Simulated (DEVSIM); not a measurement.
Device: Schottky contact on n-type In0.49Ga0.51P, at 300 K.

```
layer (left to right)       material  thickness (μm)  Nd (cm⁻³)   τn (s)   τp (s)
---------------------  -------------  --------------  ---------  -------  -------
1                      In0.49Ga0.51P            6.80     7.9e16  5.1e-10  5.1e-10
```

Left contact: Schottky, work function 5.43 eV, emission velocity 2.9e6 cm/s. Right contact: ohmic. Voltage is applied to the left contact. Recombination: SRH at mid-gap, radiative, Auger. Mobility is μmin + (μ − μmin)/(1 + (N/Nref)^α).

This is a model device: material constants are rounded textbook-type values typed into the input, and sizes, dopings and lifetimes were drawn at random. Values at 300 K.

| parameter | In0.49Ga0.51P |
|---|---|
| gap (eV) | 1.89 |
| affinity (eV) | 4 |
| permittivity | 11.8 |
| Nc (cm⁻³) | 9e17 |
| Nv (cm⁻³) | 1.3e19 |
| μn (cm²/Vs) | 1500 |
| μp (cm²/Vs) | 80 |
| μn,min | 400 |
| μp,min | 15 |
| Nref,n | 2e16 |
| Nref,p | 1.5e17 |
| αn | 0.7 |
| αp | 0.8 |
| B (cm³/s) | 1e-10 |
| Cn (cm⁶/s) | 3e-30 |
| Cp (cm⁶/s) | 3e-30 |

DEVSIM, 1D drift-diffusion, Boltzmann statistics, complete ionisation; no tunnelling, impact ionisation, image-force lowering or self-heating. Metal contacts follow the ideal Schottky-Mott rule: no Fermi-level pinning, no interface dipoles.

Tabulate band edges, carrier densities and field at 1.15 V on the left contact.

Energies count from the Fermi level of the right contact; mesh points crowd at the junctions.

```csv
x (μm),Ec (eV),Ev (eV),n (cm⁻³),p (cm⁻³),field (V/cm)
0.000,0.280,-1.610,1.6e13,2.4e11,-68000
0.01358,0.199,-1.691,4.0e14,1.0e10,-52000
0.03245,0.122,-1.768,7.9e15,5.4e8,-30000
0.06426,0.072,-1.818,5.5e16,7.3e7,-6100
0.1318,0.062,-1.828,7.9e16,4.0e7,-68
0.2194,0.062,-1.828,7.9e16,2.9e7,≈ 0
0.3563,0.062,-1.828,7.9e16,1.8e7,≈ 0
0.6468,0.062,-1.828,7.9e16,6000000,≈ 0
1.024,0.062,-1.828,7.9e16,1500000,≈ 0
1.547,0.062,-1.828,7.9e16,210000,≈ 0
2.430,0.063,-1.827,7.9e16,8300,≈ 0
4.028,0.063,-1.827,7.9e16,< 1e2,≈ 0
5.034,0.063,-1.827,7.9e16,< 1e2,≈ 0
5.678,0.063,-1.827,7.9e16,< 1e2,≈ 0
6.174,0.063,-1.827,7.9e16,< 1e2,≈ 0
6.408,0.063,-1.827,7.9e16,< 1e2,≈ 0
6.547,0.063,-1.827,7.9e16,< 1e2,≈ 0
6.646,0.063,-1.827,7.9e16,< 1e2,≈ 0
6.723,0.063,-1.827,7.9e16,< 1e2,≈ 0
6.760,0.063,-1.827,7.9e16,< 1e2,≈ 0
6.783,0.063,-1.827,7.9e16,< 1e2,≈ 0
6.800,0.063,-1.827,7.9e16,< 1e2,≈ 0
```
